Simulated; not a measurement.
A structure of Ni, three planes-slab on fcc Cu, six planes-slab (a run towards one local minimum of the spacing) (layers strained to one cell; started ferromagnetic) off equilibrium:

```xyz
9
Lattice="2.4983 0.0000 0.0000 -1.2491 2.1636 0.0000 0.0000 0.0000 34.6330" Properties=species:S:1:pos:R:3 pbc="T T T"
Cu     0.0000     1.4424     9.0000
Cu     1.2491     0.7212    11.0658
Cu     0.0000     0.0000    13.1315
Cu     0.0000     1.4424    15.1973
Cu     1.2491     0.7212    17.2630
Cu     0.0000     0.0000    19.3288
Ni     0.0000     0.0000    21.6328
Ni     1.2491     0.7212    23.6328
Ni     0.0000     1.4424    25.6328
```
Starting moments (μB, in the order of the record's atoms Cu Cu Cu Cu Cu Cu Ni Ni Ni): 0.0 0.0 0.0 0.0 0.0 0.0 0.7 0.7 0.7.

All values below come from PBE+D3(BJ) (plane waves to 420 eV, PAW). Scalar-relativistic, without spin–orbit coupling. Its k-point mesh 21×21×1, Fermi–Dirac width 0.05 eV. A dipole correction is on.

Question: What forces act on the atoms (eV/Å, in the order given)?

Answer: 
```csv
atom,Fx,Fy,Fz
Cu1,0.000,0.000,-0.085
Cu2,0.000,0.000,0.060
Cu3,0.000,0.000,-0.017
Cu4,0.000,0.000,0.009
Cu5,0.000,0.000,-0.029
Cu6,0.000,0.000,-0.227
Ni7,0.000,0.000,0.434
Ni8,0.000,0.000,-0.052
Ni9,0.000,0.000,-0.093
```
